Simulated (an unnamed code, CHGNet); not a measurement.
## Segregation of Ge: Si (diamond structure), Σ9 (114) [1-10] symmetric tilt

One Ge atom replaces one Si atom in a bicrystal of 63 atoms (one solute to 63 Å² of one boundary, a high coverage); atoms relaxed, cell held. Energies count from the site farthest from both boundaries, which lies only 5.2 Å away; negative means that the solute is drawn to the site. The cell is neutral, and spin is allowed where the electrons are odd. 

Levels: PBE (unnamed code, plane waves, PAW) and the machine-learned potential CHGNet 0.3.0. Scalar-relativistic, no spin-orbit coupling.

```json
[
 {"distance (Å)": "0.01", "PBE (eV)": "-0.20", "CHGNet (eV)": "-0.16"},
 {"distance (Å)": "0.26", "PBE (eV)": "-0.32", "CHGNet (eV)": "-0.22"},
 {"distance (Å)": "0.98", "PBE (eV)": "-0.04", "CHGNet (eV)": "-0.03"},
 {"distance (Å)": "1.94", "PBE (eV)": "-0.12", "CHGNet (eV)": "-0.02"},
 {"distance (Å)": "5.16", "PBE (eV)": "0.00", "CHGNet (eV)": "0.00"}
]
```
